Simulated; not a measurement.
Run on GaS (P6_3/mmc, 8 atoms in the cell): relaxation of cell and atoms.

Method of the run: revPBE, default PAW files made with PBE (plane waves).

```yaml
crystal:
  lattice:
    - [3.63888, 0.00000, 0.00000]
    - [-1.81944, 3.15137, 0.00000]
    - [0.00000, 0.00000, 16.21805]
  atoms:
    - { symbol: Ga, position: [0.33333, 0.66667, 0.32645] }
    - { symbol: Ga, position: [0.66667, 0.33333, 0.67355] }
    - { symbol: Ga, position: [0.66667, 0.33333, 0.82645] }
    - { symbol: Ga, position: [0.33333, 0.66667, 0.17355] }
    - { symbol: S, position: [0.33333, 0.66667, 0.89315] }
    - { symbol: S, position: [0.66667, 0.33333, 0.10685] }
    - { symbol: S, position: [0.66667, 0.33333, 0.39315] }
    - { symbol: S, position: [0.33333, 0.66667, 0.60685] }
```

Reference input (self-consistent single point, DFT, revPBE, plane waves, default PAW files made with PBE): kpoints.mp_grid.grid = 10 10 2; hamiltonian.xc = revpbe; hamiltonian.pseudopotentials = {kind: paw} (the program's default PAW files); scf.occupations.method = fixed. This run's input differs from it in these lines:

```diff
@@ -25,2 +25,5 @@
     method: fixed
+relax:
+  cell:
+    p_target: 5.0 GPa
 output:
```

The program printed (abridged):

```
   [... SCF lines of the steps left out ...]
relax step   1: F+E_penalty+E_count = -18771.51850759 eV  Δ(F+E_penalty+E_count) = +0.000e0 eV  max|allowed force component| = 4.149e-2 eV/Å  Δτ_max = 0.0000 Å  P = +1.255 GPa  Ω = 185.980 Å³  (7 SCF iters, dr2 threshold 1.00e-7 eV, accepted)
relax step   2: F+E_penalty+E_count = -18771.17914206 eV  Δ(F+E_penalty+E_count) = +3.394e-1 eV  max|allowed force component| = 2.140e-1 eV/Å  Δτ_max = 0.1536 Å  P = +4.484 GPa  Ω = 167.950 Å³  energy of the carried Pulay correction = +3.759e-3 eV  [...]
   [... lines left out ...]
relax step   5: F+E_penalty+E_count = -18771.16996866 eV  Δ(F+E_penalty+E_count) = +1.105e-2 eV  max|allowed force component| = 3.422e-3 eV/Å  Δτ_max = 0.0082 Å  P = +5.001 GPa  Ω = 166.986 Å³  energy of the carried Pulay correction = +3.971e-3 eV  [...]
relax step   6: F+E_penalty+E_count = -18771.16608074 eV  Δ(F+E_penalty+E_count) = +3.888e-3 eV  max|allowed force component| = 3.487e-3 eV/Å  Δτ_max = 0.0000 Å  P = +4.999 GPa  Ω = 166.986 Å³  stress off target by 1.51e-2 GPa  SCF on the basis [...]
basis re-selected at this cell: Δ(F+E_penalty+E_count) = +3.888e-3 eV, ΔP = -0.002 GPa vs the last step
the relaxation is at rest under the 24 symmetry operations that the run kept from its start: a minimum is not shown …
Free energy (F): -18771.166081 eV
Internal energy: -18771.166081 eV  (E = F + TS)
E sigma→0 (E₀):  -18771.166081 eV
Fermi energy:    6.893773 eV
--- Forces (eV/Å), atoms counted from 1 ---
  atom   1  Ga     0.00000000    -0.00000000    -0.00348739
  atom   2  Ga    -0.00000000    -0.00000000     0.00348739
   [... lines left out ...]
  cell:  # Å, volume = 166.9855 Å³
   [... lines left out ...]
    - { symbol: S, position: [0.33333333333333337, 0.6666666666666667, 0.9027798212292871] }
    - { symbol: S, position: [0.6666666666666667, 0.33333333333333337, 0.09722017877071283] }
    - { symbol: S, position: [0.6666666666666667, 0.33333333333333337, 0.4027798212292871] }
    - { symbol: S, position: [0.33333333333333337, 0.6666666666666667, 0.597220178770713] }
```

The run converged. 

Summary of the result:
* **Free energy E − TS (on the zero of these files)**: -18771.1661 eV
* **Top of the valence band (on the code's own zero)**: 6.89 eV
* **Gap on the k-point mesh**: 1.49 eV
* **Pressure**: 5.00 GPa
* **Largest force (vector length)**: 0.003 eV/Å
* **Final cell**: a = b = 3.567 Å, c = 15.150 Å, α = β = 90.00°, γ = 120.00°
* **Final volume per atom**: 20.87 Å³
* **Relaxation steps**: 6

The starting cell comes from a database of computed structures (which also holds hypothetical and non-ambient phases and stackings), without a prior relaxation at this level. Its lattice was rescaled by a random factor within 2.5 % of one. The relaxation keeps the symmetry of its start, so its end need not be a minimum. GaS is a layered crystal, and revPBE was run without a dispersion correction, so the attraction between the layers is largely missing and the final c and volume are likely too large for this pressure. The program's pressure includes its estimate of the finite-basis (Pulay) stress.

Keys are those of the program.
